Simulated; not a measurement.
Band offsets of CdO less CaO at a (001) junction, both in the rock salt type on the lattice of CaO, plain interfaces, from a 5/11 superlattice relaxed at PBE. Every level ran on that geometry; hybrids on coarser meshes.

Values marked by level come from PBE (plane waves to 420 eV, PAW); HSE06 (plane waves to 420 eV, PAW); HSE06 with spin-orbit coupling (plane waves to 420 eV, PAW). Geometries and values that name no level are of the first. Values not marked SOC have no spin–orbit coupling; PBE gaps are too small against experiment. Its k-point mesh 9×9×1, Fermi–Dirac width 0.01 eV. HSE06 ran on meshes of its own (6×6×4, 5×5×1, 5×5×4); its edges and gaps are taken over the mesh and over extra points off it, mostly where PBE has its edges.

| level | valence offset (eV) | conduction offset (eV) | alignment |
|---|---|---|---|
| HSE06 | +0.54 | -4.07 | – |
| HSE06+SOC | +0.53 | -4.07 | type I |

Q: Why is there no PBE row?

A: PBE closes the gap, or all but closes it, in a layer or in the superlattice, so band counts don't tell its edges and its line-up can't be trusted.
